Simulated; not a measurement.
Starting structure for a constructed model of the (0001) surface of hcp Co, ferromagnetic, a layer of Mn in place of the third plane (bottom of the slab: a bare face, its two planes held).

```yaml
crystal:
  lattice:
    - [2.49292, 0.00000, 0.00000]
    - [-1.24646, 2.15893, 0.00000]
    - [0.00000, 0.00000, 26.50000]
  atoms:
    - { symbol: Co, position: [0.66667, 0.33333, 0.30684] }
    - { symbol: Co, position: [0.33333, 0.66667, 0.38293] }
    - { symbol: Co, position: [0.66667, 0.33333, 0.45901] }
    - { symbol: Mn, position: [0.33333, 0.66667, 0.53804] }
    - { symbol: Co, position: [0.66667, 0.33333, 0.61707] }
    - { symbol: Co, position: [0.33333, 0.66667, 0.69316] }
```

All values below come from PBE (plane waves to 420 eV, PAW).

Model: 6-atom slab, 10.2 Å thick at the start with caps and adatoms (thin: gaps and levels are the slab's own), 17x17x1 mesh, Fermi-Dirac 0.1 eV, dipole correction, 2 atoms held, the rest relaxed; symmetry of the start imposed; spin-polarised, no spin-orbit, no U. The Mn moment was set parallel to those of Co at 4 μB, but in the relaxed slab it is antiparallel to them, at about 0.6 μB, which may not be the lowest magnetic state. Held atoms (counted from 1): 1, 2.

### Question
Which atoms move most when this structure relaxes, how far, and what energy is gained?

### Answer
the energy falls by 0.082 eV. In PBE it is, or lies within 0.01 eV a 1x1 cell of, the lowest of the 2 structures of its composition computed so far; larger cells were not tried. Moves over a fifth of the largest (Å, atoms counted from 1):

```tsv
atom	Δx	Δy	Δz
Co6	0.00	0.00	-0.27
Co5	0.00	0.00	-0.22
Mn4	0.00	0.00	-0.12
```

Path of the relaxation:

| step | E − E_final (eV) | largest force component (eV/Å) |
|---|---|---|
| 1 | 0.082 | 0.607 |
| 2 | 0.027 | 0.411 |
| 3 | 0.001 | 0.056 |
| 4 | 0.000 | 0.014 |
